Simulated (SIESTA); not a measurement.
## One base run on CoP₃ (Im-3, 16 atoms in the cell) and variants with one or a few settings moved

```
CoP3
1.0
   -3.91266     3.91266     3.91266
    3.91266    -3.91266     3.91266
    3.91266     3.91266    -3.91266
P Co
12 4
Direct
  0.49408   0.14513   0.34895
  0.79618   0.14513   0.65105
  0.50592   0.85487   0.65105
  0.20382   0.85487   0.34895
  0.34895   0.49408   0.14513
  0.65105   0.79618   0.14513
  0.65105   0.50592   0.85487
  0.34895   0.20382   0.85487
  0.14513   0.34895   0.49408
  0.14513   0.65105   0.79618
  0.85487   0.65105   0.50592
  0.85487   0.34895   0.20382
  0.50000   0.50000   0.50000
  0.00000   0.00000   0.50000
  0.50000   0.00000   0.00000
  0.00000   0.50000   0.00000
```
Moments meant for the start (each program seeds them in its own way; μB, in the order of the atoms P P P P P P P P P P P P Co Co Co Co): 0.0 0.0 0.0 0.0 0.0 0.0 0.0 0.0 0.0 0.0 0.0 0.0 3.0 3.0 3.0 3.0.

Base run A: GGA PBEsol, numerical atomic orbitals TZP, PseudoDojo PBEsol standard norm-conserving potentials (rewritten from UPF to PSML) (SIESTA 5.4.2), self-consistent single point.

Its settings: XC.functional = GGA; XC.authors = PBEsol; potentials = PseudoDojo PBEsol standard; PAO.BasisSize = TZP; PAO.EnergyShift = 0.01 Ry; MeshCutoff = 300 Ry; kgrid.MonkhorstPack = 3 3 3; OccupationFunction = FD; ElectronicTemperature = 50 meV; Spin = polarized; MaxSCFIterations = 150; SCF.Mixer.Method = Pulay; SCF.Mixer.Weight = 0.1; SCF.Mixer.History = 6; SCF.DM.Tolerance = 1.0E-04.

The starting cell comes from a database of published, mostly measured structures (it also holds non-ambient and calculated ones), without a prior relaxation at this level. Its lattice was rescaled by a random factor within 2.5 % of one. The starting moments vanished: the run ended non-magnetic, which need not be the lowest state. Values carry the incompleteness of an atom-centred basis. In the base run, with a pressure of about -11 GPa the cell is away from its equilibrium volume at this level.

ΔF is the free energy per atom less that of run A. 

Run A gave: pressure (GPa) -11.44; largest force (eV/Å) 0.462; k-points 14.

Runs:
- B: starting moments on each Co: 3.0 → 4.5 μB (parallel in both runs)
- C: kgrid.MonkhorstPack: 3 3 3 → 5 5 5
- D: kgrid.MonkhorstPack: 3 3 3 → 3 3 3 shifted by 0.5 0.5 0.5
- E: SCF.DM.Tolerance: 1.0E-04 → default; SCF.DM.Converge: default → false; SCF.H.Converge: default → false; SCF.FreeE.Converge: default → true; SCF.FreeE.Tolerance: default → 1.0E-03 eV
- F: lattice scaled by 1.015; MeshCutoff: 300 Ry → 180 Ry
- G: GridCellSampling: default → [0.5 0.5 0.0, 0.5 0.0 0.5, 0.0 0.5 0.5]
- H: MeshCutoff: 300 Ry → 400 Ry
- I: MaxSCFIterations: 150 → 300; SCF.Mixer.Method: Pulay → Broyden; SCF.Mix: default → density
- J: PAO.SplitNorm: default → 0.15

Question: What does run F change against A?

Answer: The free energy rises by 54.2 meV/atom, the pressure goes from -11.44 to -16.31 GPa and the largest force goes from 0.462 to 0.373 eV/Å.

Question: What does run C change against A?

Answer: The free energy hardly moves (within 1 meV/atom), the pressure stays at -11.44 GPa and the largest force goes from 0.462 to 0.488 eV/Å.

```tsv
run	ΔF (meV/atom)	pressure (GPa)	largest force (eV/Å)	k-points
A	0.00	-11.44	0.462	14
B	0.00	-11.44	0.462	14
C	0.30	-11.44	0.488	63
D	0.86	-11.49	0.490	18
E	0.02	-11.45	0.463	14
F	54.2	-16.31	0.373	14
G	-0.01	-11.44	0.466	14
H	1.23	-11.47	0.466	14
I	0.00	-11.44	0.462	14
J	0.00	-11.44	0.462	14
```
